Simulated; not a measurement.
# KTaO3: response to strain

Consider KTaO$_{3}$ in the cubic perovskite structure (space group Pm-3m, No. 221; a = 3.990 Å). Axes: x, y, z lie along the cube axes.

Strains are applied to the cell, and under biaxial strain the out-of-plane vector relaxes. Symmetry holds the atoms at their centrosymmetric sites throughout, so polar off-centring of Ta is excluded.

Level of theory: Kohn–Sham DFT with the r2SCAN functional, run with PAW and 500 eV plane waves, no spin-orbit coupling.

Notes on the quantities. energy relative to the base: free energy F.

```csv
variant,band gap,gap character,energy relative to the base,space group
base,2.63 eV,"indirect, R → Γ",0 meV/atom,Pm-3m (No. 221)
"biaxial strain −1.16 %, plane normal [001], relaxed out of plane",2.66 eV,"indirect, A → Γ",+5.7 meV/atom,P4/mmm (No. 123)
"biaxial strain +3.15 %, plane normal [001], relaxed out of plane",2.40 eV,"indirect, A → Γ",[?],P4/mmm (No. 123)
"biaxial strain −4.49 %, plane normal [111], relaxed out of plane",2.55 eV,"indirect, T → Γ",+65 meV/atom,R-3m (No. 166)
isotropic strain −1.22 %,2.72 eV,"indirect, R → Γ",+12 meV/atom,Pm-3m (No. 221)
isotropic strain +1.29 %,2.52 eV,"indirect, R → Γ",+12 meV/atom,Pm-3m (No. 221)
isotropic strain +5.40 %,2.19 eV,"indirect, R → Γ",+182 meV/atom,Pm-3m (No. 221)
uniaxial strain ε_zz = +5.92 %,2.39 eV,"indirect, A → Γ",[?],P4/mmm (No. 123)
tensor shear ε_xz = −3.10 %,2.47 eV,"indirect, T → Γ",+16 meV/atom,Cmmm (No. 65)
```

### Question
Some entries are withheld; estimate them.

### Answer

- biaxial strain +3.15 %, plane normal [001], relaxed out of plane, energy relative to the base: +36 meV/atom
- uniaxial strain ε_zz = +5.92 %, energy relative to the base: +52 meV/atom

Spin-orbit coupling, missing from the scalar runs, can matter with Ta. Stability against distortions was not tested; large tensile strain favours polar off-centring in KTaO$_{3}$, which would lower the energies of the stretched cells. Labels are those of the standard path for the cell's own space group.
